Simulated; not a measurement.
Starting structure for C on the 1x1 (111) surface of fcc Al, one in a 2x1 cell, started at the site 'bridge Al-Al (span 2.9 Å)'.

```
CELL_PARAMETERS angstrom
      5.71619     0.00000     0.00000
     -1.42905     2.47518     0.00000
      0.00000     0.00000    26.50000
ATOMIC_POSITIONS crystal
  Al 0.16667 0.66667 0.36842
  Al 0.66667 0.66667 0.36842
  Al 0.33333 0.33333 0.45674
  Al 0.83333 0.33333 0.45674
  Al 0.00000 0.00000 0.54326
  Al 0.50000 0.00000 0.54326
  Al 0.16667 0.66667 0.63158
  Al 0.66667 0.66667 0.63158
  C  0.16667 0.16667 0.68592
```

All values below come from PBE (plane waves to 420 eV, PAW).

Model: 9-atom slab, 7.0 Å thick at the start under the adsorbate (thin: gaps and levels are the slab's own), 6x12x1 mesh, Fermi-Dirac 0.1 eV, dipole correction, 4 atoms held, the rest relaxed; start symmetry kept, larger cells not searched; spin-polarised, no spin-orbit, no U, no dispersion correction. Held atoms (counted from 1): 1, 2, 3, 4.

Which atoms move most when this structure relaxes, how far, and what energy is gained?

the energy falls by 1.36 eV. At the end it is bonded to 3 Al. In PBE it is, or lies within 0.03 eV of, the lowest of the starts that converged. Moves over a fifth of the largest (Å, atoms counted from 1):

```json
[
 {"atom": "C9", "Δx": "-0.86", "Δy": "-0.50", "Δz": "-0.58"},
 {"atom": "Al7", "Δx": "0.12", "Δy": "0.07", "Δz": "0.32"}
]
```

Path of the relaxation:

| step | E − E_final (eV) | largest force component (eV/Å) |
|---|---|---|
| 1 | 1.360 | 1.551 |
| 3 | 0.923 | 0.340 |
| 4 | 0.857 | 0.187 |
| 6 | 0.658 | 0.796 |
| 8 | 0.250 | 0.537 |
| 10 | 0.032 | 0.273 |
| 11 | 0.005 | 0.216 |
| 13 | 0.000 | 0.013 |
